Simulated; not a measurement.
Consider this model of amorphous Si₂₄O₄₈Al. The frame is taken from the quench, at a set temperature of 300 K (mean kinetic temperature of the stretch 306 K), run with the CHGNet potential and a short-range wall. O atoms were pushed apart under 1.9 Å during the dynamics, to hinder bonds among them. The volume is set by the preparation, not predicted. It is a model cell: composition and starting density were chosen by hand, and all elements were melted together. Formal charges leave 3 electrons over. The stretch lasted under a few ps.

```xyz
73
Lattice="10.3112 0.0000 0.0000 0.0000 10.3112 0.0000 0.0000 0.0000 10.3112" Properties=species:S:1:pos:R:3 pbc="T T T"
Si     8.6552    10.2586     8.5591
Si     8.5131     1.8209     3.9573
Si     7.9705     8.9837     3.4805
Si     5.2784     5.1171     3.0454
Si     6.3351     8.3525     8.8520
Si     1.2191     1.1884     4.2109
Si     7.2779     9.1389     6.3243
Si     2.0096     2.3848     9.5256
Si     0.1515     9.2668     2.2655
Si     6.8632     7.2315     1.3742
Si     8.8068     5.1333     0.6891
Si     3.3953     2.6500     5.2763
Si     2.1844     0.5955     7.0783
Si     5.5308     4.6462     6.0509
Si     2.6404     5.8361     3.7634
Si     3.5839     9.1767     9.1793
Si    10.2620     0.5013    10.2234
Si    10.2351     4.2165     3.3461
Si     2.2163     7.3258     1.0992
Si     2.7246     5.3382     6.6356
Si     4.8849     1.6430     9.7283
Si     0.3177     4.8313     8.4958
Si     8.5567     3.9951     6.0147
Si     6.8624     2.9975     1.4503
O      0.9445     8.3087     1.2059
O      5.6319     1.8225     8.2781
O      7.0469     8.6234     2.1924
O     10.0328     9.4922     9.1404
O      9.5406     5.5244     9.5773
O      5.7186     5.4581     4.6258
O      4.3473     5.1822     7.0776
O      5.0059     2.9667     5.5653
O      1.2811     4.9058     3.6696
O      9.4837     8.4242     3.2864
O      1.2843     1.3599     0.3325
O      7.0976     4.5952     6.5397
O      6.1088    10.2443     6.0941
O      7.0466     7.9019     7.3912
O      2.6941     6.3921     5.3301
O      8.1579     2.4199     5.5108
O      9.7239     4.3097     7.1595
O      2.6815     1.9864     4.0124
O      3.5604     1.3248     6.4091
O      1.7903     1.8042     8.0044
O      2.3831     3.7760     6.0044
O      5.9529     3.8214     2.5087
O      6.5209     7.3621    10.0879
O      1.0106     3.6519     9.3156
O      7.4687     8.3278     4.8890
O      0.0076     2.4021     3.7982
O      5.6949     6.4172     2.1572
O      4.7688     8.4235     8.4233
O      7.9928     2.3371     2.4790
O      5.9749     1.9429     0.5911
O      9.8340     4.4180     1.8174
O      9.2478     4.5884     4.6194
O      2.5973     7.0779     2.7424
O      1.5391     5.6902     7.7311
O      4.1116     0.2223    10.0517
O      2.5471     9.6269     7.9439
O      7.2219     9.6894     9.2415
O      1.1447    10.3035     3.1531
O      3.5624     2.7409     9.9808
O      1.2111     0.6337     5.7618
O      8.2700     6.4129     1.5166
O      3.1104     8.1604     0.0447
O      9.5915     0.0612     1.3272
O      7.6450     3.9937     0.3702
O      3.7232     4.7285     3.2852
O      8.1978     0.2466     3.8846
O      8.5391    10.0807     6.9908
O      9.1359     1.3760     9.3581
Al     5.3104     1.3639     6.6772
```

All values below come from PBE, scalar-relativistic without spin-orbit coupling (plane waves to 420 eV, PAW). Sampling: the zone centre alone; Fermi-Dirac width 0.02 eV; collinear spin, started from a total moment of 1 μB (at the end a net moment of 1.0 μB).

Q: What static pressure (without the ions' kinetic part) does the frame have on this sampling and cutoff?

A: -0.27 GPa

Q: Which atoms bear the largest forces, and how large is the r.m.s. force component?

A: Si19 (3.66 eV/Å along [-0.09, -0.99, -0.08]), O25 (3.17 eV/Å along [-0.62, 0.66, 0.42]), Si4 (2.61 eV/Å along [0.15, 0.76, 0.63]), Si5 (2.41 eV/Å along [0.68, 0.04, -0.73]), Si12 (2.39 eV/Å along [-0.60, 0.54, 0.59]), O66 (2.29 eV/Å along [0.50, 0.67, -0.55]), Si15 (2.24 eV/Å along [-0.96, 0.27, -0.05]), Si16 (2.24 eV/Å along [-0.38, 0.35, 0.86]). The r.m.s. component is 0.81 eV/Å.
